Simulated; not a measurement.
A run: IrO2 with a change (uniaxial strain ε_zz = +0.79 %); r2SCAN/PAW, scalar-relativistic without spin-orbit coupling.

Input:

Input:
```yaml
crystal:
  lattice:
    - [4.4876941459, 0, 0]
    - [0, 4.4876941459, 0]
    - [0, 0, 3.1864342065]
  atoms:
    - { symbol: Ir, position: [0, 0, 0] }
    - { symbol: Ir, position: [0.5, 0.5, 0.5] }
    - { symbol: O, position: [0.30858691, 0.30858691, 0] }
    - { symbol: O, position: [0.80858691, 0.19141309, 0.5] }
    - { symbol: O, position: [0.19141309, 0.80858691, 0.5] }
    - { symbol: O, position: [0.69141309, 0.69141309, 0] }
basis: { ecutwfc: 500, ecutrho_ratio: 4, xc_grid: 4, fft_grid_basis: typed }
kpoints: { mp_grid: { grid: [11, 11, 15] } }
hamiltonian:
  xc: r2scan
  dispersion: none
  pseudopotentials: { kind: paw }
scf: { occupations: { method: fermi_dirac, width: 0.05 }, convergence: { dr2_threshold: 0.0000000006 } }
relax: { f_tol: 0.005, max_steps: 50 }
output: { forces: true, stress: true }
checkpoint: { write: state.ck, write_every: 1000 }
```

Output (explanatory and most iteration lines left out):

```
Relaxation: its limit of steps is 50 (relax.max_steps)
Pseudopotential: Ir, paw, valence charge 17
Pseudopotential: O, paw, valence charge 6
Crystal: 6 atoms, lattice volume = 64.173 Å³
Basis set: ecut = 500 eV, 1607 PW (Γ), exchange–correlation on 144×144×96 points (64 copies of the dense FFT grid, shifted against one another)
Bands: 35, of which v1, the nominal top of the filled ones, is band 29 counted from 1 (28 counted from 0)
Symmetry: 16 space group operations
Space group: P42/mnm (ITA 136), of the structure as read, at distance tolerance 4.0e-5 Å
k-points: 168 of 1815
Functional: x = r2scan, c = r2scan; τ floored in thin density (d = 2e-4 eV/Å³)
SCF iter   1: F=—  HF=-26166.882456 eV  |F-HF|=—  |Δ(HF+E_count)|=         —  Δρ=9.55e-3  dr2=1.45e-2  dr2_τ=5.40e-1  ethr=1.77e-3  ⟨swp⟩=5.9  Hψ=22427  notcnv=0  defer=10
SCF iter   2: F=—  HF=-26167.076237 eV  |F-HF|=—  |Δ(HF+E_count)|=   1.94e-1  Δρ=2.95e-3  dr2=4.69e-3  dr2_τ=4.43e-4  ethr=2.50e-5  ⟨swp⟩=2.0  Hψ=12948  notcnv=0  defer=156
SCF 1 converged in 8 iterations: F = -26167.075802 eV  dr2 = 3.33e-10
relax step   1: F+E_penalty+E_count = -26167.07580202 eV  Δ(F+E_penalty+E_count) = +0.000e0 eV  max|allowed force component| = 9.064e-2 eV/Å  Δτ_max = 0.0000 Å  (8 SCF iters, accepted)
Crystal: 6 atoms, lattice volume = 64.173 Å³
SCF iter   1: F=—  HF=-26167.076579 eV  |F-HF|=—  |Δ(HF+E_count)|=         —  Δρ=5.41e-4  dr2=6.06e-5  dr2_τ=1.44e-3  ethr=1.01e-7  ⟨swp⟩=2.0  Hψ=18165  notcnv=0  defer=162
SCF iter   2: F=—  HF=-26167.076737 eV  |F-HF|=—  |Δ(HF+E_count)|=   1.58e-4  Δρ=1.82e-4  dr2=9.75e-6  dr2_τ=2.26e-6  ethr=1.01e-7  ⟨swp⟩=2.0  Hψ=10597  notcnv=0  defer=162
SCF 2 converged in 7 iterations: F = -26167.076731 eV  dr2 = 4.91e-12
relax step   2: F+E_penalty+E_count = -26167.07673131 eV  Δ(F+E_penalty+E_count) = -9.293e-4 eV  max|allowed force component| = 2.432e-2 eV/Å  Δτ_max = 0.0029 Å  (7 SCF iters, accepted)
Crystal: 6 atoms, lattice volume = 64.173 Å³
SCF iter   1: F=—  HF=-26167.076783 eV  |F-HF|=—  |Δ(HF+E_count)|=         —  Δρ=1.99e-4  dr2=8.12e-6  dr2_τ=1.94e-4  ethr=1.41e-7  ⟨swp⟩=2.0  Hψ=12185  notcnv=0  defer=162
SCF iter   2: F=—  HF=-26167.076803 eV  |F-HF|=—  |Δ(HF+E_count)|=   1.99e-5  Δρ=6.73e-5  dr2=1.33e-6  dr2_τ=3.06e-7  ethr=1.40e-8  ⟨swp⟩=2.0  Hψ=11957  notcnv=0  defer=162
SCF 3 converged in 6 iterations: F = -26167.076804 eV  dr2 = 1.90e-10
relax step   3: F+E_penalty+E_count = -26167.07680357 eV  Δ(F+E_penalty+E_count) = -7.226e-5 eV  max|allowed force component| = 3.456e-5 eV/Å  Δτ_max = 0.0010 Å  (6 SCF iters, accepted)
Crystal: 6 atoms, lattice volume = 64.173 Å³
SCF iter   1: F=—  HF=-26167.076804 eV  |F-HF|=—  |Δ(HF+E_count)|=         —  Δρ=5.61e-7  dr2=1.91e-10  dr2_τ=1.00e-11  ethr=1.00e-12  ⟨swp⟩=2.1  Hψ=24244  notcnv=0  defer=27
SCF iter   2: F=-26167.076804 eV  HF=-26167.076804 eV  |F-HF|=1.46e-11  |Δ(HF+E_count)|=  2.91e-11  Δρ=3.01e-7  dr2=2.19e-11  dr2_τ=9.33e-12  ethr=1.00e-12  ⟨swp⟩=3.8  Hψ=17100  notcnv=0
SCF 4 converged in 2 iterations: F = -26167.076804 eV  dr2 = 2.19e-11
SCF converged after 2 iterations
Free energy (F): -26167.076804 eV
Internal energy: -26167.053037 eV  (E = F + TS)
E sigma→0 (E₀):  -26167.064920 eV
Entropy (-TS):   -0.023766 eV (-3.961 meV/atom)
Fermi energy:    14.044197 eV
--- Forces (eV/Å), atoms counted from 1 ---
  atom   1  Ir     0.00000000    -0.00000000     0.00000000
  atom   2  Ir     0.00000000     0.00000000     0.00000000
  atom   3  O      0.00003515     0.00003515     0.00000000
  atom   4  O      0.00003515    -0.00003515     0.00000000
  atom   5  O     -0.00003515     0.00003515     0.00000000
  atom   6  O     -0.00003515    -0.00003515     0.00000000
--- Stress (GPa, compression-positive) ---
       -1.600056       0.000000       0.000000
        0.000000      -1.600056       0.000000
        0.000000       0.000000      -5.189400
  P = ⅓ Tr σ = -2.7965 GPa (-27.965 kbar)
--- Relaxed structure (3 steps of the walk, 3 accepted, 0 SCFs on fresh bases) ---
  atoms:
    - { symbol: Ir, position: [-4.0265748111645764e-21, 4.0265748111646035e-21, 0.0] }
    - { symbol: Ir, position: [0.5, 0.5, 0.5] }
    - { symbol: O, position: [0.30920268568808223, 0.30920268568808223, 0.0] }
    - { symbol: O, position: [0.8092026856880823, 0.1907973143119178, 0.5] }
    - { symbol: O, position: [0.1907973143119178, 0.8092026856880823, 0.5] }
    - { symbol: O, position: [0.6907973143119177, 0.6907973143119177, 0.0] }
```

Without a gap, meshes like the base's 11×11×15 leave anisotropic stresses uncertain by several tenths of a GPa, and small strain energies with them. No phonon test of stability was made. No Hubbard U is applied, and correlation can decide whether such a compound is a metal. All final runs are without spin polarisation. The cell was made from IrO2 in the rutile structure (space group P4_2/mnm, No. 136) by this change: uniaxial strain ε_zz = +0.79 %.
